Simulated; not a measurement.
A relaxation of the atoms of SrAg2 (Imma, lowered to Imm2 at the start by moving one Sr atom; 6 atoms in the cell) with the program.

Computed with LDA (PW92), default PAW files made with PBE (plane waves).

The change in words: one atom moved by 0.15 angstrom; relax: default → atoms; relax.f_tol: default → 0.001 eV/Å. Reference geometry:
```yaml
crystal:
  lattice:
    - [-2.36939, 3.86186, 4.13647]
    - [2.36939, -3.86186, 4.13647]
    - [2.36939, 3.86186, -4.13647]
  atoms:
    - { symbol: Sr, position: [0.29501, 0.04501, 0.25000] }
    - { symbol: Sr, position: [0.70499, 0.95499, 0.75000] }
    - { symbol: Ag, position: [0.28310, 0.33769, 0.94541] }
    - { symbol: Ag, position: [0.71690, 0.66231, 0.05459] }
    - { symbol: Ag, position: [0.89228, 0.33769, 0.55459] }
    - { symbol: Ag, position: [0.10772, 0.66231, 0.44541] }
```

Reference input (self-consistent single point, DFT, LDA (PW92), plane waves, default PAW files made with PBE): basis.ecutwfc = 420 eV; kpoints.mp_grid.grid = 5 5 5; hamiltonian.xc = lda; hamiltonian.pseudopotentials = {kind: paw} (the program's default PAW files); scf.occupations.method = gaussian; scf.occupations.width = 0.1 eV. This run's input differs from it in these lines:

```diff
@@ -7,3 +7,3 @@
   atoms:
-    - { symbol: Sr, position_ang: [0.000000, 1.930929, 0.372365] }
+    - { symbol: Sr, position_ang: [0.000000, 1.930929, 0.522362] }
     - { symbol: Sr, position_ang: [2.369389, 1.930929, 3.764104] }
@@ -22,2 +22,4 @@
   occupations: { method: gaussian, width: 0.1 eV }
+relax:
+  f_tol: 0.001
 output:
```

Output (repeated stretches shortened):

```
   [... SCF lines of the steps left out ...]
relax step   1: F+E_penalty+E_count = -36722.76788234 eV  Δ(F+E_penalty+E_count) = +0.000e0 eV  max|allowed force component| = 4.875e-1 eV/Å  Δτ_max = 0.0000 Å  (8 SCF iters, dr2 threshold 1.00e-7 eV, accepted)
relax step   2: F+E_penalty+E_count = -36722.81361957 eV  Δ(F+E_penalty+E_count) = -4.574e-2 eV  max|allowed force component| = 5.035e-2 eV/Å  Δτ_max = 0.1382 Å  (6 SCF iters, dr2 threshold 1.49e-5 eV, accepted)
relax step   3: F+E_penalty+E_count = -36722.81448937 eV  Δ(F+E_penalty+E_count) = -8.698e-4 eV  max|allowed force component| = 5.794e-3 eV/Å  Δτ_max = 0.0148 Å  (6 SCF iters, dr2 threshold 1.58e-7 eV, accepted)
relax step   4: F+E_penalty+E_count = -36722.81451217 eV  Δ(F+E_penalty+E_count) = -2.280e-5 eV  max|allowed force component| = 4.842e-3 eV/Å  Δτ_max = 0.0052 Å  (8 SCF iters, dr2 threshold 2.10e-9 eV, accepted)
relax step   5: F+E_penalty+E_count = -36722.81452479 eV  Δ(F+E_penalty+E_count) = -1.262e-5 eV  max|allowed force component| = 1.665e-4 eV/Å  Δτ_max = 0.0016 Å  (6 SCF iters, accepted)
the relaxation is at rest under the 4 symmetry operations that the run kept from its start: a minimum is not shown …
Free energy (F): -36722.814525 eV
Internal energy: -36722.801620 eV  (E = F + TS)
E sigma→0 (E₀):  -36722.808072 eV
Entropy (-TS):   -0.012905 eV (-2.151 meV/atom)
Fermi energy:    11.246279 eV
--- Forces (eV/Å), atoms counted from 1 ---
  atom   1  Sr     0.00000000     0.00000000     0.00016974
  atom   2  Sr     0.00000000     0.00000000     0.00011250
  atom   3  Ag     0.00000000    -0.00005531    -0.00015699
  atom   4  Ag     0.00000000    -0.00009225     0.00002555
  atom   5  Ag     0.00000000     0.00005531    -0.00015699
   [... lines left out ...]
    - { symbol: Ag, position: [0.28534640316928034, 0.3403989475007802, 0.9449474556685001] }
    - { symbol: Ag, position: [0.7207205377610828, 0.6656514673921019, 0.055069070368981086] }
    - { symbol: Ag, position: [0.8954514918322802, 0.3403989475007802, 0.5550525443315001] }
    - { symbol: Ag, position: [0.11058239702312074, 0.6656514673921017, 0.44493092963101893] }
```

The run converged. 

Summary of the result:
| Property | Value |
|---|---|
| Free energy E − TS (on the zero of these files) | -36722.8145 eV |
| Fermi level (on the code's own zero) | 11.25 eV |
| Pressure | -3.66 GPa |
| Relaxation steps | 5 |

The starting cell comes from a database of computed structures (which also holds hypothetical and non-ambient phases and stackings), without a prior relaxation at this level. Its lattice was rescaled by up to half a per cent. For this run, on top of that: one atom moved by 0.15 angstrom. The relaxation keeps the symmetry of its start, so its end need not be a minimum. The program's pressure includes its estimate of the finite-basis (Pulay) stress.

Cost on one core of a shared machine: roughly 2 min.

Keys are those of the program.
